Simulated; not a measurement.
The parent structure is CsPbBr3 in the cubic perovskite structure (space group Pm-3m, No. 221; a = 6.003 Å). Axes: x, y, z lie along the cube axes.

Computed with Kohn–Sham DFT with the PBE functional, run with PAW and 420 eV plane waves, scalar-relativistic without spin-orbit coupling, earlier PAW set.

Base values:

| Property | Result |
|---|---|
| Band gap | 1.79 eV |

One thing is altered: uniaxial stress, 1 GPa tension along x, with the cell and atoms free to relax against it.

Task: What does the calculation give for the band gap and electron mass after the change?

Result: The band gap decreases by 0.06 eV to 1.73 eV; the electron mass comes out as 0.10 mₑ along x, 0.82 mₑ across (at R).

With Pb present, leaving out spin-orbit coupling can change the band edges. Load acts through the strain it causes; cell and atoms are relaxed under it. Effective masses come from finite differences of ±0.01 Å⁻¹. Beyond what the load breaks, stability against distortions was not tested. Many cubic perovskites are stable only at high temperature; tilts and polar distortions were not tested. This is not the structure that CsPbBr3 has at room temperature and ambient pressure.
